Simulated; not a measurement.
Amorphous Ge₂₀S₄₀, 60 atoms at 2.78 g/cm³, one PBE-relaxed geometry, zone centre. Methods: PBE, scalar-relativistic without spin-orbit coupling; r2SCAN, scalar-relativistic without spin-orbit coupling. Plane waves to 420 eV (r2SCAN 500 eV). At PBE the levels at the filled edge of the gap are localised (band-tail or defect states), and the nearest spread-out levels lie 1.5 eV apart at the zone centre. All rungs ran without spin polarisation.

A CHGNet melt-quench gave the starting glass, which DFT then relaxed. The hot cell started wider than the set density and was brought back towards it in steps. It is the lowest in DFT energy of 4 quenches. It is a model cell: composition and starting density were chosen by hand, and all elements were melted together. No dispersion term was used. Its density started from a set value of 2.78 and ended at 2.78 g/cm³. The quench (nominally 86 K/ps over its main leg) was far faster than any real one, so the model tends to hold more defects than a real film. One small periodic cell is one sample of the glass; other quenches scatter about these values. The volume was held where the preparation left it and the shape relaxed, at a PBE pressure of 0.9 GPa. Stress components on the final sampling reach 1.1 GPa. Cycles of charging lowered its energy after that relaxation.

The relaxation ran on one k-point at (1/4, 1/4, 1/4). At PBE the level gap is 0.89 eV on a 2×2×2 Γ-centred mesh, and the spacing at the zone centre alone 0.96 eV.

**Question.** What zone-centre spacing does r2SCAN give, roughly?

**Answer.** 1.20 eV (+0.24 eV against PBE).

The highest filled and the lowest empty state spread over these numbers of atoms (participation numbers): PBE: 7.3 and 27.7; r2SCAN: 7.3 and 25.3.
